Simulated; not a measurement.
Band offsets of MgS less SrO at a (110) junction, both in the rock salt type on the lattice of SrO, plain interfaces, from a 7/7 superlattice relaxed at PBE. Every level ran on that geometry; hybrids on coarser meshes.

Levels used, each named beside its values: PBE (plane waves to 420 eV, PAW); r2SCAN (plane waves to 500 eV, PAW); HSE06 (plane waves to 420 eV, PAW). Geometries and values that name no level are of the first. No spin–orbit coupling; PBE gaps are too small against experiment. Its k-point mesh 7×5×1, Fermi–Dirac width 0.01 eV. HSE06 ran on meshes of its own (6×4×6, 6×4×5, 5×3×1); its edges and gaps are taken over the mesh and over extra points off it, mostly where PBE has its edges.

| level | valence offset (eV) | conduction offset (eV) | alignment |
|---|---|---|---|
| PBE | +1.52 | +0.90 | type II |
| r2SCAN | +1.65 | +1.21 | type II |
| HSE06 edges, PBE line-up | … | … | … |
| HSE06 | … | … | – |

What belongs in the gaps?


- HSE06 edges, PBE line-up, valence offset (eV): +1.93
- HSE06 edges, PBE line-up, conduction offset (eV): +0.84
- HSE06 edges, PBE line-up, alignment: type II
- HSE06, valence offset (eV): +1.99
- HSE06, conduction offset (eV): +0.91

Against the last row, PBE's valence offset differs by -0.47 eV and its conduction offset by -0.01 eV (PBE less that row).
